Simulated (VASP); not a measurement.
**YN: energy against strain**

YN (rock salt, Fm-3m, 14.309 Å³/atom and stress up to 0.16 GPa in the relaxed cell, cube axes along x, y and z) under a strain ε along a cube axis (axis z), the other axes held. PBEsol in VASP (plane waves, PAW), 600 eV, 12×12×12 Γ-centred mesh, Gaussian smearing 0.05 eV; ions are relaxed, or left where forces stay under 0.02 eV/Å, within the symmetry of each cell.

Here s stands for strain and y for E less E0.

```
strain (%)  E less E0 (meV/atom)
----------  --------------------
-1.50                       3.73
-1.00                       1.63
-0.50                       0.40
0.00                        0.00
0.50                        0.37
1.00                        1.48
1.50                        3.27
3.00                           ?
```

Fit y of the 7 rows that show it with a parabola. Least squares gives y = -0.002 - 0.1221·s + 1.5567·s². Residuals (row less fit): 0.046, -0.047, -0.048, 0.002, 0.044, 0.047, -0.047; standard error 0.057 (degrees of freedom: 4). Twice the quadratic coefficient over the volume, 2 × 1.5567 meV × 10⁴ × 0.1602 / 14.309 Å³, is the elastic constant C11 = 349 ± 6 GPa (± standard error of the fit, which holds the terms cut off).

Task: Estimate the missing y (s = 3.00); what did the run itself give?

Result: y = -0.002 - 0.1221 × 3.0 + 1.5567 × 3.0² = 13.642 meV/atom. The calculation gives 12.34 meV/atom, 1.302 meV/atom below the prediction (10.6 % of the range of y in the table). The row lies outside the fitted rows, so this is an extrapolation. From the scatter of the fitted rows alone, a prediction at this place has a standard error of 0.219 meV/atom, so the miss is 5.9 times that.

A polynomial of degree 3 through the 12 other runs of the series gives 12.29 there, so most of the miss is curvature that the fit leaves out. This level leaves no gap over 0.05 eV at strain -1.50, -1.00, -0.50 %. Rows are the converged runs of the series near zero and its far end, less any whose ions stayed unrelaxed beside relaxed ones; series whose fitted rows scatter by over a few per cent of the range, as at a crossing or softening among them, aren't shown in this form. Most that stay on the fit to the last digits aren't either.
